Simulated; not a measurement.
Relaxed cells of Pb(Se,Te) (rock salt start, 16 atoms, Se 0.625, Te 0.375; order 0 is random, negative favours unlike neighbours; against end members of that type):

A. P1 cell, first-shell order -0.24
B. R-3m cell, first-shell order -0.07
C. I4/mmm cell, first-shell order -0.24

Computed with PBE (plane waves to 420 eV, PAW). Spin–orbit coupling is left out; with elements this heavy it can move edges by tenths of an eV.

### Question
Order them by mixing enthalpy per anion site, lowest first.

### Answer
B (23 meV/site), A (43 meV/site), C (49 meV/site)

A and C have the same Se/Te arrangement. They differ in relaxation: C kept its I4/mmm symmetry, while A distorted to P1 and so ended lower. B also kept its symmetry.
